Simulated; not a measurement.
A computed series for CaS: response to strain

Base system: CaS in the rock salt structure (space group Fm-3m, No. 225; a = 5.712 Å).

Strains are applied to the cell and any free atomic positions relax.

Method: PBE (PAW; 420 eV plane waves; no spin-orbit coupling).

Notes on the quantities. energy relative to the base: free energy F.

```json
[
 {"isotropic strain (%)": "-3", "energy relative to the base (meV/atom)": "36.8"},
 {"isotropic strain (%)": "-2.5", "energy relative to the base (meV/atom)": "25.1"},
 {"isotropic strain (%)": "-1.5", "energy relative to the base (meV/atom)": "8.7"},
 {"isotropic strain (%)": "-0.5", "energy relative to the base (meV/atom)": "0.9"},
 {"isotropic strain (%)": "0", "energy relative to the base (meV/atom)": "0.0"},
 {"isotropic strain (%)": "0.5", "energy relative to the base (meV/atom)": "?"},
 {"isotropic strain (%)": "1", "energy relative to the base (meV/atom)": "3.6"},
 {"isotropic strain (%)": "1.5", "energy relative to the base (meV/atom)": "8.1"},
 {"isotropic strain (%)": "2.5", "energy relative to the base (meV/atom)": "21.6"}
]
```

### Question
Fit ΔE = Aε² + Bε³ (ε in %) to the rows shown and predict the withheld row.

### Answer
Least squares on the printed values gives A = 3.74 and B = -0.11 meV/atom (largest residual 0.1 meV/atom); this predicts 0.9 meV/atom, and the run gives 0.9 meV/atom, in agreement.

Stability against distortions was not tested.
